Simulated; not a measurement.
Worked example: self-consistent single point of SnSb (Fm-3m, 2 atoms in the cell) in the unnamed code.

Method: PBEsol with spin-orbit coupling, PAW files made with PBE (plane waves; the unnamed code).

```xyz
2
Lattice="0.0000 3.0693 3.0693 3.0693 0.0000 3.0693 3.0693 3.0693 0.0000" Properties=species:S:1:pos:R:3 pbc="T T T"
Sn     3.0693     3.0693     3.0693
Sb     0.0000     0.0000     0.0000
```

Reference input (self-consistent single point, DFT, PBEsol, plane waves, PAW files made with PBE): kpoints.mp_grid.grid = 12 12 12; hamiltonian.xc = pbesol; hamiltonian.pseudopotentials = {kind: paw} (the program's default PAW files); scf.occupations.method = fermi_dirac; scf.occupations.width = 0.1 eV. This run's input differs from it in these lines:

Unnamed-code input:
```diff
@@ -13,3 +13,6 @@
   xc: pbesol
-  pseudopotentials: { paw: { folder: ./paw }, kind: paw }
+  pseudopotentials: { paw: { folder: ./paw }, kind: paw_fr }
+magnetization:
+  noncollinear: true
+  spin_orbit: true
 scf:
```

Output (repeated stretches shortened):

```
SCF iter   1: F=—  HF=-12362.530700 eV  |F-HF|=—  |Δ(HF+E_count)|=         —  Δρ=1.28e-2  dr2=7.76e-2  dr2_m=0.00e0 (ungated)  ethr=3.10e-3  |M|=0.00e0 ∫|m|=0.00e0 μB  |m|>n=0.0e0 m-floor=0.0e0 τ_xc=0.0e0  β_m=0.30  ⟨swp⟩=9.2  Hψ=7737  notcnv=0  defer=2
all-band conjugate gradients solve this SCF's bands
preconditioner: auto → Kerker (q_TF=auto, 2.432 Å⁻¹)
spin=Noncollinear: Kerker preconditioning applied to the charge; magnetization (m_x, m_y, m_z) channels mix plain (no charge-response kernel on spin).
   [... lines left out ...]
SCF iter   7: F=—  HF=-12362.525162 eV  |F-HF|=—  |Δ(HF+E_count)|=   4.67e-7  Δρ=1.43e-5  dr2=1.59e-7  dr2_m=0.00e0 (ungated)  ethr=1.47e-8  |M|=0.00e0 ∫|m|=0.00e0 μB  |m|>n=0.0e0 m-floor=0.0e0 τ_xc=0.0e0  β_m=0.90  ⟨swp⟩=2.5  Hψ=2296  notcnv=0  defer=16
SCF iter   8: F=-12362.525162 eV  HF=-12362.525162 eV  |F-HF|=7.05e-9  |Δ(HF+E_count)|=   6.51e-8  Δρ=3.56e-6  dr2=9.96e-9  dr2_m=0.00e0 (ungated)  ethr=3.45e-10  |M|=0.00e0 ∫|m|=0.00e0 μB  |m|>n=0.0e0 m-floor=0.0e0 τ_xc=0.0e0  ⟨swp⟩=9.4  Hψ=5871  notcnv=0
SCF 1 converged in 8 iterations: F = -12362.525162 eV  dr2 = 9.96e-9
Magnetization: |M| = 0.0000 μB,  M = (+0.0000, +0.0000, +0.0000) μB
Absolute magnetization: 0.0000 μB (∫|m|)
  site 0: m = (+0.0000, +0.0000, +0.0000) μB, |m| = 0.0000 μB  (R = 1.27 Å)
  site 1: m = (+0.0000, +0.0000, +0.0000) μB, |m| = 0.0000 μB  (R = 1.27 Å)
Free energy (F): -12362.525162 eV
Internal energy: -12362.491289 eV  (E = F + TS)
E sigma→0 (E₀):  -12362.508225 eV
Entropy (-TS):   -0.033873 eV (-16.936 meV/atom)
Fermi energy:    10.004544 eV
--- Forces (eV/Å), atoms counted from 1 ---
  atom   1  Sn     0.00000000    -0.00000000     0.00000000
  atom   2  Sb     0.00000000    -0.00000000     0.00000000
--- Stress (GPa, compression-positive) ---
       -1.259378       0.000000       0.000000
        0.000000      -1.259378       0.000000
        0.000000       0.000000      -1.259378
  P = ⅓ Tr σ = -1.2594 GPa (-12.594 kbar)
  The stress holds the Pulay correction. Without it, at fixed plane waves, as pw.x and ABINIT print it: P = -1.2817 GPa
```

The run converged in 8 iterations. Against the reference run the pressure goes from -1.36 to -1.26 GPa.

The starting cell comes from a database of computed structures (which also holds hypothetical and non-ambient phases and stackings), without a prior relaxation at this level. The unnamed code's pressure includes its estimate of the finite-basis (Pulay) stress.
